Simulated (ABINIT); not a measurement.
ABINIT run on Sn₂Pt (Fm-3m, 3 atoms in the cell): self-consistent single point

Computed with LDA (PW92), norm-conserving pseudopotentials (PseudoDojo nc-sr-04 LDA standard) (plane waves; ABINIT).

The input file:

```
# Sn2Pt, PseudoDojo nc-sr-04 LDA standard
pp_dirpath "./"
pseudos "Sn.upf, Pt.upf"
acell 3*1.0 Angstrom
rprim
         0.0000000000    3.2430950000    3.2430950000
         3.2430950000    0.0000000000    3.2430950000
         3.2430950000    3.2430950000    0.0000000000
natom 3
ntypat 2
znucl 50 78
typat 1 1 2
xred
         0.7500000000    0.7500000000    0.7500000000
         0.2500000000    0.2500000000    0.2500000000
         0.0000000000    0.0000000000    0.0000000000
ecut 42
occopt 7
tsmear 0.00999582
nband 30
kptopt 1
ngkpt 12 12 12
nshiftk 1
shiftk 0 0 0
nstep 50
toldfe 1.0e-09
prtwf 0
prtden 0
enunit 2
```

Log, with long lists cut:

```
 Symmetries : space group Fm -3 m (#225); Bravais cF (face-center cubic)

 -outvars: echo values of preprocessed input variables --------
            acell      1.8897261329E+00  1.8897261329E+00  1.8897261329E+00 Bohr
             ecut      4.20000000E+01 Hartree
           enunit           2
              ixc       -1012
         kptrlatt       12    0    0      0   12    0      0    0   12
          kptrlen      1.04005135E+02
            natom           3
            nband          30
            ngfft          54      54      54
             nkpt          72
            nstep          50
             nsym          48
           ntypat           2
           occopt           7
            rprim      0.0000000000E+00  3.2430950000E+00  3.2430950000E+00
                       3.2430950000E+00  0.0000000000E+00  3.2430950000E+00
                       3.2430950000E+00  3.2430950000E+00  0.0000000000E+00
          spgroup         225
           toldfe      1.00000000E-09 Hartree
           tsmear      9.99582000E-03 Hartree
            typat      1  1  2
             xred      7.5000000000E-01  7.5000000000E-01  7.5000000000E-01
                       2.5000000000E-01  2.5000000000E-01  2.5000000000E-01
                       0.0000000000E+00  0.0000000000E+00  0.0000000000E+00
            znucl       50.00000   78.00000

== DATASET  1 ==================================================================

 Real(R)+Recip(G) space primitive vectors, cartesian coordinates (Bohr,Bohr^-1):
 R(1)=  0.0000000  6.1285614  6.1285614  G(1)= -0.0815852  0.0815852  0.0815852
 R(2)=  6.1285614  0.0000000  6.1285614  G(2)=  0.0815852 -0.0815852  0.0815852
 R(3)=  6.1285614  6.1285614  0.0000000  G(3)=  0.0815852  0.0815852 -0.0815852
 Unit cell volume ucvol=  4.6036852E+02 bohr^3
 Angles (23,13,12)=  6.00000000E+01  6.00000000E+01  6.00000000E+01 degrees

 getcut: wavevector=  0.0000  0.0000  0.0000  ngfft=  54  54  54
         ecut(hartree)=     42.000   => boxcut(ratio)=   2.13638

12 -1012 2 -1 1608                            pspcod,pspxc,lmax,lloc,mmax
     nproj     2     2     2     0

12 -1012 3 -1 1340                            pspcod,pspxc,lmax,lloc,mmax
     nproj     2     2     2     2

   4.20874870E+03                                ecore*ucvol(ha*bohr**3)

_setup2: Arith. and geom. avg. npw (full set) are    5985.129    5985.120

--- !BeginCycle
solver: {iscf: 7, nstep: 50, nline: 4, wfoptalg: 0, }
tolerances: {toldfe: 1.00E-09, }
...

     iter   Etot(hartree)      deltaE(h)  residm     vres2
 ETOT  1  -287.54942590937    -2.875E+02 3.888E-01 2.139E+02
 ETOT  2  -287.79281430601    -2.434E-01 3.635E-02 9.872E+02
 ETOT  3  -287.89242087798    -9.961E-02 1.125E-02 3.567E+01
 ETOT  4  -287.89545361220    -3.033E-03 3.167E-03 3.668E+00
 ETOT  5  -287.89581827666    -3.647E-04 2.234E-03 2.541E-01
 ETOT  6  -287.89584048885    -2.221E-05 1.155E-03 3.324E-02
 ETOT  7  -287.89584342809    -2.939E-06 8.873E-04 5.645E-04
 ETOT  8  -287.89584347170    -4.361E-08 5.671E-04 1.067E-04
 ETOT  9  -287.89584348181    -1.011E-08 2.972E-04 1.548E-07
 ETOT 10  -287.89584348185    -4.098E-11 2.251E-04 2.884E-09
 ETOT 11  -287.89584348184     1.285E-11 1.103E-04 1.877E-13

 At SCF step   11, etot is converged :
  for the second time, diff in etot=  1.285E-11 < toldfe=  1.000E-09

 Cartesian components of stress tensor (hartree/bohr^3)
  sigma(1 1)=  1.26760005E-04  sigma(3 2)=  0.00000000E+00
  sigma(2 2)=  1.26760005E-04  sigma(3 1)=  0.00000000E+00
  sigma(3 3)=  1.26760005E-04  sigma(2 1)=  0.00000000E+00

 ----iterations are completed or convergence reached----

 reduced coordinates (array xred) for    3 atoms
       0.750000000000      0.750000000000      0.750000000000
       0.250000000000      0.250000000000      0.250000000000
       0.000000000000      0.000000000000      0.000000000000
 cartesian forces (eV/Angstrom) at end:
    1     -0.00000000000000     0.00000000000000     0.00000000000000
    2      0.00000000000000    -0.00000000000000    -0.00000000000000
    3     -0.00000000000000     0.00000000000000    -0.00000000000000
 frms,max,avg= 7.2058381E-30 1.4708855E-29   0.000E+00  0.000E+00  0.000E+00 e/A
 length scales=  1.889726132886  1.889726132886  1.889726132886 bohr
              =  1.000000000000  1.000000000000  1.000000000000 angstroms
 Fermi (or HOMO) energy (hartree) =   0.31446   Average Vxc (hartree)=  -0.43018
 Eigenvalues (hartree) for nkpt=  72  k points:
 kpt#   1, nband= 30, wtk=  0.00058, kpt=  0.0000  0.0000  0.0000 (reduced coord)
  -3.32479   -1.63650   -1.63650   -1.63650   -0.48465   -0.48465   -0.48111   -0.48111
  -0.48111   -0.47625   -0.47625   -0.47625   -0.47229   -0.47229   -0.11105    0.12782
   0.12782    0.12782    0.18855    0.18855    0.19886    0.40279    0.40279    0.40279
   0.41551    0.41551    0.41551    0.46480    0.46480    0.46486
      occupation numbers for kpt#   1
   2.00000    2.00000    2.00000    2.00000    2.00000    2.00000    2.00000    2.00000
   2.00000    2.00000    2.00000    2.00000    2.00000    2.00000    2.00000    2.00000
   2.00000    2.00000    2.00000    2.00000    2.00000    0.00000    0.00000    0.00000
   0.00000    0.00000    0.00000    0.00000    0.00000    0.00000
 prteigrs : prtvol=0 or 1, do not print more k-points.

 Fermi (or HOMO) energy (eV) =   8.55689   Average Vxc (eV)= -11.70576
 Eigenvalues (   eV  ) for nkpt=  72  k points:
 kpt#   1, nband= 30, wtk=  0.00058, kpt=  0.0000  0.0000  0.0000 (reduced coord)
 -90.47218  -44.53144  -44.53144  -44.53144  -13.18795  -13.18795  -13.09179  -13.09179
 -13.09179  -12.95930  -12.95930  -12.95930  -12.85176  -12.85176   -3.02171    3.47812
   3.47812    3.47812    5.13063    5.13063    5.41129   10.96050   10.96050   10.96050
  11.30660   11.30660   11.30660   12.64792   12.64792   12.64940
 prteigrs : prtvol=0 or 1, do not print more k-points.

--- !EnergyTerms
comment             : Components of total free energy in Hartree
kinetic             :  1.31051661468913E+02
hartree             :  6.44887216758430E+01
xc                  : -6.71346158654799E+01
Ewald energy        : -1.84312749712793E+02
psp_core            :  9.14212975621935E+00
local_psp           : -2.04431034342385E+02
non_local_psp       : -3.66983735770956E+01
internal            : -2.87894260596779E+02
'-kT*entropy'       : -1.58288505673686E-03
total_energy        : -2.87895843481836E+02
total_energy_eV     : -7.83404430868272E+03
band_energy         : -2.33780239903265E+01
...

-Cartesian components of stress tensor (GPa)         [Pressure= -3.7294E+00 GPa]
- sigma(1 1)=  3.72940748E+00  sigma(3 2)=  0.00000000E+00
- sigma(2 2)=  3.72940748E+00  sigma(3 1)=  0.00000000E+00
- sigma(3 3)=  3.72940748E+00  sigma(2 1)=  0.00000000E+00

 Calculation completed.
```

The run converged in 11 iterations.

The starting cell comes from a database of computed structures (which also holds hypothetical and non-ambient phases and stackings), without a prior relaxation at this level. Spin polarisation is off. With a pressure of about -4 GPa the cell is away from its equilibrium volume at this level.

Cost on one core of a shared machine: roughly 10 min.
